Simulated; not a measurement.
Consider the following.

```
AlAs
1.0
    0.03266     2.86388     2.86388
    2.86388     0.03266     2.86388
    2.86388     2.86388     0.03266
Al As
1 1
Direct
  0.99924   0.99924   0.99924
  0.75076   0.75076   0.75076
```

These are r2SCAN with spin-orbit coupling, rigid bands (plane waves, PAW) values and carry that method's errors. Condition of this run: uniaxial stress along [111] of -2 GPa (compression positive) (the target of the relaxation). Geometry: cell and atoms relaxed with r2SCAN, then loaded as said.

Q: Predict the electron conductivity mass (n e² τ/σ) at 300 K, with σ averaged over directions.

A: 0.33 mₑ. Under this stress it is somewhat lighter along [111] than across it.

Q: What conductivity effective mass do dilute holes have at 300 K, again with σ averaged over directions?

A: 0.52 mₑ. The average hides a strong anisotropy: under this stress the holes are much heavier along [111] than across it.

Q: And the band gap?

A: 1.68 eV at this level; semilocal functionals usually fall short of the measured gap.

Rigid bands, one relaxation time for all states, no polarons.
